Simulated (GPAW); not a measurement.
**Several settings converged on BeO (P6_3mc, 4 atoms in the cell)**

```
BeO
1.0
    1.34595    -2.33125     0.00000
    1.34595     2.33125     0.00000
    0.00000     0.00000     4.36686
Be O
2 2
Direct
  0.66667   0.33333   0.50000
  0.33333   0.66667   0.00000
  0.66667   0.33333   0.87800
  0.33333   0.66667   0.37800
```

Base method: PBE, GPAW PAW datasets PBE (gpaw-data 1.0.1) (plane waves; GPAW).

Base settings: mode = pw; ecut = 950 eV; xc = PBE; kpts = 6 6 3; mesh shift (steps) = 0 0 0; occupations.name = fermi-dirac; occupations.width = 0.05 eV; nbands = -8; convergence.density = 1e-05 e/electron; convergence.energy = 1e-05 eV/electron.

The count of work is k-points × plane waves × bands × iterations; it is no time. Core times come from one kind of shared machine, to one figure; runs under 30 s give none.

**The force threshold of a relaxation**

On BeO (P3m1, 4 atoms in the cell): one atom moved by 0.15 angstrom.

In this ladder: optimizer = LBFGS.

The mesh stays at the base's, so the ladder's end is converged at best in this setting alone.

Only quantities that move along the ladder and can be compared are tabulated.

```tsv
fmax	largest force left (eV/Å)	relaxation steps
0.2 eV/Å	0.0471	3
0.1 eV/Å	0.0471	3
0.05 eV/Å	0.0471	3
0.03 eV/Å	0.0162	4
0.02 eV/Å	0.0162	4
0.01 eV/Å	0.0016	6
0.005 eV/Å	0.0016	6
0.002 eV/Å	0.0016	6
0.001 eV/Å	0.0009	9
```

Coarsest fmax that holds the largest force left within 0.005 eV/Å of the last step, with all finer ones: 0.01 eV/Å; the step before is off by 0.015 eV/Å.

**The size of the supercell around a displaced atom**

On BeO (P6_3mc, 8 atoms in the cell), and larger cells.

Steps: 2 x 1 x 1 supercell, one O atom moved by 0.02 angstrom along z; 2 x 2 x 1 supercell, one O atom moved by 0.02 angstrom along z; 2 x 2 x 2 supercell, likewise. The mesh is thinned with the size, to 3 x 6 x 3, 3 x 3 x 3 and 3 x 3 x 2; the last is denser along c than in proportion, so the last step changes the mesh a little too.

Only quantities that move along the ladder and can be compared are tabulated.

| atoms | largest change of a force by the displacement (eV/Å) | count of work / last | core time / last (rough) |
|---|---|---|---|
| 8 | 0.4019 | 0.13 | 0.1 |
| 16 | 0.3958 | 0.15 | 0.2 |
| 32 | 0.4136 | 1.0 | 1 |

Smallest size that holds the largest change of a force by the displacement within 0.005 eV/Å: not settled: the last two steps still differ by 0.018 eV/Å, over half the tolerance, so the ladder does not show it.

On the base run: the starting cell has typed, rounded lattice constants, without a prior relaxation at this level. Its lattice was rescaled by up to half a per cent.
